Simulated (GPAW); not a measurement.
# σxx against uniaxial strain in rock-salt YN (space group 225): C11 (GPAW, PBE)

```xyz
2
Lattice="0.0000 2.4492 2.4492 2.4125 0.0000 2.4492 2.4125 2.4492 0.0000" Properties=species:S:1:pos:R:3 pbc="T T T"
Y      0.0000     0.0000     0.0000
N      2.4125     2.4492     2.4492
```

Computed with PBE, GPAW PAW datasets PBE (gpaw-data 1.0.1) (plane waves; GPAW). Settings: mode = pw; ecut = 1040 eV; xc = PBE; kpts = 14 14 14; mesh shift (steps) = 0 0 0; occupations.name = fermi-dirac; occupations.width = 0.01 eV; nbands = -8; convergence.density = 1e-06 e/electron; convergence.energy = 1e-06 eV/electron; convergence.bands = -6; symmetry.symmorphic = false; symmetry.tolerance = 0.0005; maxiter = 120. The cell above is the first row's. The rows stretch one cube axis (x) by the strain ε and hold the other two. Stress is positive in tension. In all rows fractional positions and the k mesh are held.

| ε (%) | σxx (GPa) |
|---|---|
| -1.5 | -5.18 |
| -1.0 | -3.33 |
| -0.5 | -1.60 |
| 0.0 | 0.03 |
| 0.5 | 1.57 |
| 1.0 | 3.00 |
| 1.5 | 4.35 |
| 2.0 | ? |

Q: Using a parabola, estimate the missing σxx at ε = 2.0 from the other rows, showing the fit.

A: Least squares gives σxx = 0.033 + 3.1729·ε - 0.1990·ε². Residuals (row less fit): -0.006, 0.009, 0.003, -0.003, 0.000, -0.007, 0.005; standard error 0.007 (degrees of freedom: 4). The slope at ε = 0, 3.1729 GPa per cent, gives C11 ≈ 100 × 3.1729 = 317 GPa, for the static lattice. At the withheld row, σxx = 0.033 + 3.1729 × 2.0 - 0.1990 × 2.0² = 5.583 GPa. The calculation gives 5.61 GPa, 0.027 GPa above the prediction (0.3 % of the range of σxx in the table). The row lies outside the fitted rows, so this is an extrapolation. From the scatter of the fitted rows alone, a prediction at this place has a standard error of 0.013 GPa, so the miss is 2.0 times that.

Carrying the step between the two nearest rows on in a straight line would have given 5.70, off by 0.09; series whose last step already gives the withheld value aren't shown. The reference cell has the volume at which an earlier scan in this program and functional put its minimum by a fit. The runs keep the symmetry of the cell, so they don't test it for distortions. The unstrained cell stands at a pressure of -0.03 GPa, and the constants belong to that pressure. By symmetry this strain leaves no force on the atoms; the largest in the rows is 0.000 eV/Å. Cutoffs and mesh are single choices, not tested for convergence of this quantity. Series with a scatter that would blur these digits, or in which a gap closes, are not shown. Strain series were run only where this level's volume lies within 10 % of a first guess from the measured size.
